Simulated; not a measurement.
Response to strain in RbBr

Start from RbBr in the rock salt structure (space group Fm-3m, No. 225; a = 6.843 Å). Axes: x, y, z lie along the cube axes.

Strains are applied to the cell and any free atomic positions relax; under biaxial strain the out-of-plane vector relaxes too.

Computed with PBEsol (PAW, no spin-orbit coupling).

Candidates:
(a) biaxial strain +1.67 %, plane normal [111], relaxed out of plane
(b) biaxial strain −0.83 %, plane normal [111], relaxed out of plane
(c) biaxial strain −2.08 %, plane normal [111], relaxed out of plane
(d) biaxial strain +2.08 %, plane normal [111], relaxed out of plane
(e) biaxial strain −1.67 %, plane normal [111], relaxed out of plane

Problem. Order them by out-of-plane strain, highest first.

Solution. (c) biaxial strain −2.08 %, plane normal [111], relaxed out of plane (+2.40 %), (e) biaxial strain −1.67 %, plane normal [111], relaxed out of plane (+1.95 %), (b) biaxial strain −0.83 %, plane normal [111], relaxed out of plane (+1.00 %), (a) biaxial strain +1.67 %, plane normal [111], relaxed out of plane (-1.96 %), (d) biaxial strain +2.08 %, plane normal [111], relaxed out of plane (-2.46 %)

Whether these cells are dynamically stable was not tested.
